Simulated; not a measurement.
Pd: energy against strain

Pd (fcc, Fm-3m, 15.355 Å³/atom at rest) under an equal strain ε in the (111) plane with the normal axis free, as in a coherent film. PBE in a plane-wave DFT program (PAW, default set), 420 eV, 29×29×29 Γ-centred mesh, Fermi-Dirac smearing 0.10 eV; ions are relaxed within the symmetry of each cell.

Here s stands for strain and y for E less E0.

```csv
strain (%),E less E0 (meV/atom)
-1.25,3.64
-0.83,1.47
-0.42,0.29
0.00,0.00
0.42,0.58
0.83,1.94
1.25,4.11
2.50,?
```

Taking a parabola for y over the 7 complete rows: Least squares gives y = -0.002 + 0.2264·s + 2.4810·s². Residuals (row less fit): 0.048, -0.049, -0.051, 0.002, 0.049, 0.045, -0.048; standard error 0.059 (degrees of freedom: 4). Twice the quadratic coefficient over the volume, 2 × 2.4810 meV × 10⁴ × 0.1602 / 15.355 Å³, is twice the biaxial elastic modulus of this plane = 518 ± 8 GPa.

### Question
Estimate the missing y (s = 2.50); what did the run itself give?

### Answer
y = -0.002 + 0.2264 × 2.50 + 2.4810 × 2.50² = 16.070 meV/atom. The calculation gives 14.79 meV/atom, 1.280 meV/atom below the prediction (8.7 % of the range of y in the table). The row lies outside the fitted rows, so this is an extrapolation. From the scatter of the fitted rows alone, a prediction at this place has a standard error of 0.227 meV/atom, so the miss is 5.6 times that.

One order more, fitted to all 13 runs of the series, follows each within 0.03, so the miss is the next term of a smooth law. In a metal these values are sensitive to mesh and smearing; energies are taken to zero smearing, stresses follow the free energy. Rows are the converged runs of the series near zero and its far end; series whose fitted rows scatter by over a few per cent of the range, as at a crossing or softening among them, aren't shown in this form. Most that stay on the fit to the last digits aren't either.
